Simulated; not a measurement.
Start from TiB2 (space group P6/mmm, No. 191; a = 3.032 Å, c = 3.224 Å; relaxed with 0.1 eV smearing).

Structures relaxed with PBE, PAW, 420 eV (no SOC).

Base:

Simulated powder pattern, Cu Kα1, λ = 1.54056 Å (kinematic, ideal powder, no thermal factors, no anomalous dispersion; the 14 strongest lines at most, above 2 %, up to 2θ = 90°):

```csv
2θ (°),I/Imax (%),hkl
27.65,20,(001)
34.11,57,(100)
44.46,100,(101)
57.09,9.2,(002)
61.07,22,(110)
68.21,13,(102)
68.31,8.7,(111)
71.84,5.4,(200)
78.61,15,(201)
88.45,15,(112)
```

The change: every lattice vector is stretched by 1.50 %; the atoms relax in the strained cell.

**Question.** Predict the new powder pattern.

**Answer.** 
Simulated powder pattern, Cu Kα1, λ = 1.54056 Å (kinematic, ideal powder, no thermal factors, no anomalous dispersion; the 14 strongest lines at most, above 2 %, up to 2θ = 90°):

```tsv
2θ (°)	I/Imax (%)	hkl
27.23	19	(001)
33.59	57	(100)
43.77	100	(101)
56.17	9.3	(002)
60.07	22	(110)
67.07	13	(102)
67.16	8.8	(111)
70.61	5.5	(200)
77.23	15	(201)
86.81	15	(112)
```

The indices refer to the base's conventional cell; one index is shown for lines that coincide.

No phonon test of stability was made. All final runs are without spin polarisation.
